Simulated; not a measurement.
# What biaxial strain +2.75 %, plane normal [001], relaxed out of plane does to AlSb

Base system: AlSb in the zinc blende structure (space group F-43m, No. 216; a = 6.157 Å). Axes: x, y, z lie along the cube axes.

Perturbation: biaxial strain +2.75 %, plane normal [001], relaxed out of plane (Cartesian); in-plane vectors clamped, the third vector and the atoms free.

Calculations: plane-wave PAW DFT at the PBEsol level (unnamed code 420 eV), no spin-orbit coupling. k-mesh 13×13×13 (Γ-centred); smearing 0.05 eV (Fermi–Dirac).

Space group: I-4m2 (No. 119) (base F-43m (No. 216))
Shortest interatomic distance: 2.691 Å (base 2.666 Å)
Energy relative to the base (free energy F): +10 meV/atom
Pressure (mean of the normal stresses, compression positive): -1.35 GPa (base 0.01 GPa)
Band gap: 0.78 eV (base 1.14 eV)
Gap character: indirect, Γ → Γ–M (86 % along)
Smallest direct gap: 1.09 eV (base 1.47 eV)
Electron mass: 0.90 mₑ along k, 0.22 mₑ across (off the special points) (base 2.8 mₑ along k, 0.22 mₑ across (off the special points))
Hole mass: 0.072 mₑ out of plane, 0.33 mₑ in plane (at Γ)
Valence-band top at Γ (three highest levels, from the VBM): 0.00, -0.25, -0.25 eV (base 0.00, 0.00, 0.00 eV)
Out-of-plane strain: -2.82 %
Ratio −ε⊥/ε∥: 1.03
Mean in-plane stress (compression positive): -2.0 GPa

Final structure (turned so that z lies along the plane normal):

```yaml
crystal:
  lattice:
    - [4.47341, 0.00000, 0.00000]
    - [0.00000, 4.47341, 0.00000]
    - [2.23671, -2.23671, 2.99170]
  atoms:
    - { symbol: Sb, position: [0.25000, 0.25000, 0.50000] }
    - { symbol: Al, position: [0.00000, 0.00000, 0.00000] }
```

With Sb present, leaving out spin-orbit coupling can change the band edges. Masses are band curvatures over ±0.01 Å⁻¹ around the edge. Along k means along the line from Γ to the band edge. Whether these cells are dynamically stable was not tested. k-point labels follow each cell's own Brillouin zone.
